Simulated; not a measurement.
A structure of (MgO)6/(AlN)6 rock salt (001) superlattice on AlN (AlN held in this type, which need not be the stable form) off equilibrium:

```xyz
24
Lattice="2.8783 0.0000 0.0000 0.0000 2.8783 0.0000 0.0000 0.0000 25.3413" Properties=species:S:1:pos:R:3 pbc="T T T"
Mg     0.0000     0.0000     0.0000
O      1.4392     1.4392     0.0000
Mg     1.4392     1.4392     2.1883
O      0.0000     0.0000     2.1883
Mg     0.0000     0.0000     4.3766
O      1.4392     1.4392     4.3766
Mg     1.4392     1.4392     6.5648
O      0.0000     0.0000     6.5648
Mg     0.0000     0.0000     8.7531
O      1.4392     1.4392     8.7531
Mg     1.4392     1.4392    10.9414
O      0.0000     0.0000    10.9414
Al     0.0000     0.0000    13.0532
N      1.4392     1.4392    13.0532
Al     1.4392     1.4392    15.0884
N      0.0000     0.0000    15.0884
Al     0.0000     0.0000    17.1237
N      1.4392     1.4392    17.1237
Al     1.4392     1.4392    19.1590
N      0.0000     0.0000    19.1590
Al     0.0000     0.0000    21.1942
N      1.4392     1.4392    21.1942
Al     1.4392     1.4392    23.2295
N      0.0000     0.0000    23.2295
```

The numbers are results of PBE (plane waves to 420 eV, PAW), not measurements. Spin–orbit coupling is left out. Its k-point mesh 8×8×1, Fermi–Dirac width 0.01 eV.

What forces act on the atoms (eV/Å, in the order given), and what is the pressure?


```csv
atom,Fx,Fy,Fz
Mg1,0.000,0.000,0.090
O2,0.000,0.000,0.080
Mg3,0.000,0.000,0.019
O4,0.000,0.000,0.010
Mg5,0.000,0.000,0.001
O6,0.000,0.000,-0.001
Mg7,0.000,0.000,-0.001
O8,0.000,0.000,0.001
Mg9,0.000,0.000,-0.019
O10,0.000,0.000,-0.010
Mg11,0.000,0.000,-0.090
O12,0.000,0.000,-0.080
Al13,0.000,0.000,0.267
N14,0.000,0.000,0.023
Al15,0.000,0.000,-0.015
N16,0.000,0.000,-0.028
Al17,0.000,0.000,0.000
N18,0.000,0.000,0.003
Al19,0.000,0.000,0.000
N20,0.000,0.000,-0.003
Al21,0.000,0.000,0.015
N22,0.000,0.000,0.028
Al23,0.000,0.000,-0.267
N24,0.000,0.000,-0.023
```

Pressure: 6.13 GPa.
